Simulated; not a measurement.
Band-edge transport in semiconductors and insulators: BaTiO3 (Pm-3m) under several functionals (unnamed code with spin-orbit coupling). The PBE cell:

```
CELL_PARAMETERS angstrom
      4.01925     0.00000     0.00000
      0.00000     4.01925     0.00000
      0.00000     0.00000     4.01925
ATOMIC_POSITIONS crystal
  Ba 0.50000 0.50000 0.50000
  Ti 0.00000 0.00000 0.00000
  O  0.50000 0.00000 0.00000
  O  0.00000 0.50000 0.00000
  O  0.00000 0.00000 0.50000
```

```tsv
Functional	cell relaxed with	volume (Å³/atom)	band gap	electron conductivity mass	hole conductivity mass	Seebeck coefficient, n-type 1e19 cm⁻³
PBE	PBE	12.99	1.77 eV	0.74 mₑ	2.0 mₑ	-418 μV/K
PBEsol	PBEsol	12.51	1.80 eV	0.69 mₑ	1.87 mₑ	-405 μV/K
```

For the band gap, PBE gives 1.77 eV and PBEsol 1.80 eV: the two agree within 2 %.

The PBE and PBEsol rows stand on cells whose volumes differ by 3.8 %, so the difference holds the effect of the cell as well as that of the functional.

Masses are for dilute carriers at 300 K, harmonic means over directions unless an axis is named. Seebeck coefficients are for the stated density at 300 K, with one relaxation time for all states and whether or not that doping can be reached.

BaTiO3 (Pm-3m) is not the form stable at room temperature and pressure; it is a metastable, high-pressure, high- or low-temperature or hypothetical form.
